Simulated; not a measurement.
SnS2 on SnS2 on SnS2 on SnS2 on SnS2 on SnS2 (SnS2 octahedral (1T); facing S atop S, which symmetry holds and which is mostly a maximum against sliding), space group P-3m1.

```xyz
18
Lattice="3.6643 0.0000 0.0000 -1.8321 3.1734 0.0000 0.0000 0.0000 51.2600" Properties=species:S:1:pos:R:3 pbc="T T T"
S      1.8321     1.0578     7.6916
Sn     0.0000     0.0000     9.1757
S      0.0000     2.1156    10.6588
S      0.0000     2.1156    14.2795
Sn     1.8321     1.0578    15.7623
S      0.0000     0.0000    17.2452
S      3.6643     0.0000    20.8570
Sn     0.0000     2.1156    22.3399
S      1.8321     1.0578    23.8228
S      1.8321     1.0578    27.4373
Sn     0.0000     0.0000    28.9202
S      0.0000     2.1156    30.4031
S      0.0000     2.1156    34.0147
Sn     1.8321     1.0578    35.4975
S      1.8321     3.1734    36.9803
S      1.8321     3.1734    40.6013
Sn     0.0000     2.1156    42.0844
S      1.8321     1.0578    43.5685
```

These are PBE+D3(BJ) (plane waves to 420 eV, PAW) values and carry that method's errors. No spin–orbit coupling. Its k-point mesh 9×9×1, Fermi–Dirac width 0.01 eV. A dipole correction is on.

List the levels next to the gap at Γ, from the top of the valence band (the highest valence level on the k-points sampled; the table ends after a fixed count of bands, which can cut a degenerate set).


| band | E − E_v (eV) |
|---|---|
| v4 | -0.099 |
| v3 | -0.099 |
| v2 | -0.093 |
| v1 | -0.093 |
| c1 | 2.123 |
| c2 | 2.243 |
| c3 | 2.408 |
| c4 | 2.578 |
